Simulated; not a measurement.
## What it costs to change the join: TiAl (0 0 1) on tetragonal HfO2 (0 0 1)

Periodic stacks without vacuum, TiAl (0 0 1) on tetragonal HfO2 (0 0 1); both interfaces of a cell carry the change. As cut, the substrate ends in O and O planes and the film in Al and Al planes. All cells share the in-plane lattice within 0.1 %; atoms, period and the film's lateral shift were relaxed first with the CHGNet potential, then at PBE, once from one start each, so registries can end apart. The unchanged cell is such a single relaxation too: if a lower arrangement of it exists, the changes cost more than shown.

Plane-wave PAW runs of the program, PBE at 420 eV, without spin–orbit coupling or a Hubbard term. The stacks are run without spin polarisation. The cells are models built for this series, cut from the relaxed bulk crystals, not measured interface structures.

```csv
cell,atoms gained or lost,period at the end (Å),total energy (eV),energy per guest cation (eV)
unchanged,–,26.78,-558743.368,–
1 Mg on Hf sites of the substrate and one O taken out at each interface,"−2 Hf, +2 Mg, −2 O",26.69,-530009.217,-0.47
2 Al on Hf sites of the substrate and one O taken out at each interface,"+4 Al, −4 Hf, −2 O",26.66,-496865.209,+0.26
2 La on Hf sites of the substrate and one O taken out at each interface,"−4 Hf, +4 La, −2 O",27.10,-519724.126,?
```

References, each relaxed at the same level, as energy of the whole oxide per cation: Al from corundum, -1392.402 eV; Hf from monoclinic HfO2, -16861.680 eV; La from hexagonal La2O3, -7106.034 eV; Mg from rock-salt MgO, -2494.139 eV.

Work out the missing value, for «2 La on Hf sites of the substrate and one O taken out at each interface», and say where it stands among the rows.

[-519724.126 − (-558743.368) + 4 × (-16861.680) − 4 × (-7106.034)] / 4 = -0.84 eV, number 1 of 3 from the lowest. A positive value means that the change costs energy against the references at 0 K, at PBE.
